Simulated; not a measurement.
The starting structures come from a database of crystals and need not be the phases stable at ambient conditions.

 Where the default PAW files enter, the runs use the earlier of the program's two default sets.

Data:

```
CELL_PARAMETERS angstrom
      4.01132     0.00000     0.00000
      2.00566     6.64751     0.00000
      2.00566     0.60514     3.42079
ATOMIC_POSITIONS crystal
  Al 0.99976 0.00072 0.99976
  Ga 0.50014 0.49959 0.50014
  As 0.12484 0.62547 0.12484
  As 0.62528 0.12417 0.62528
```

Space group of this cell: R3m. The cell is taken as given.

The current runs along the normal of the first two printed vectors, which span the (001) plane of the printed cell, or (101) in hexagonal axes. All runs by the program, plane waves and PAW, without spin-orbit coupling; the base is r2SCAN.

```csv
run,mean pressure (GPa),gap (eV),mid-gap κ (1/Å)
base,0.0,1.35,0.081
all lengths scaled by 0.98,5.2,[?],[?]
all lengths scaled by 1.02,-3.8,0.97,0.061
lda in place of r2scan,-2.0,0.69,0.045
"lengths across the current scaled by 0.98, ions clamped",3.3,1.50,0.093
"lengths across the current scaled by 1.02, ions clamped",-2.7,[?],[?]
"lengths along the current scaled by 0.97, ions clamped",2.5,[?],[?]
"lengths along the current scaled by 1.03, ions clamped",-2.0,1.05,0.071
pbesol in place of r2scan,-0.1,0.81,0.053
```

Question: Complete the blanks.

Answer: 
- all lengths scaled by 0.98, gap (eV): 1.65
- all lengths scaled by 0.98, mid-gap κ (1/Å): 0.100
- lengths across the current scaled by 1.02, ions clamped, gap (eV): 1.06
- lengths across the current scaled by 1.02, ions clamped, mid-gap κ (1/Å): 0.067
- lengths along the current scaled by 0.97, ions clamped, gap (eV): 1.47
- lengths along the current scaled by 0.97, ions clamped, mid-gap κ (1/Å): 0.091
